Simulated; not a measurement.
The reference is AlP in the zinc blende structure (space group F-43m, No. 216; a = 5.479 Å). Axes: x, y, z lie along the cube axes.

Perturbation: tensile biaxial strain of 1.86 % in the plane normal to [001], as in epitaxy on a mismatched substrate; the out-of-plane cell vector and the atoms relax.

Levels (PAW): r2SCAN (500 eV, no spin-orbit coupling); HSE06+SOC (420 eV, with spin-orbit coupling).

The geometry is relaxed with r2SCAN.

- r2SCAN valence-band top at Γ: 0.00, -0.17, -0.17 eV
- r2SCAN band gap: 1.72 eV

### Question
How does going to HSE06+SOC change the valence-band top at Γ and band gap?

### Answer
The valence-band top at Γ (three highest Kramers pairs, from the VBM) becomes 0.00, -0.16, -0.20 eV (r2SCAN: 0.00, -0.17, -0.17 eV); the band gap rises by 0.357 eV, from 1.72 eV to 2.07 eV.

Single points use the geometry relaxed with r2SCAN. HSE06 was sampled on its mesh, a few special points and the semilocal edge points, so its gap is an upper bound. The spin-orbit shifts are approximate. Stability against distortions was not tested.
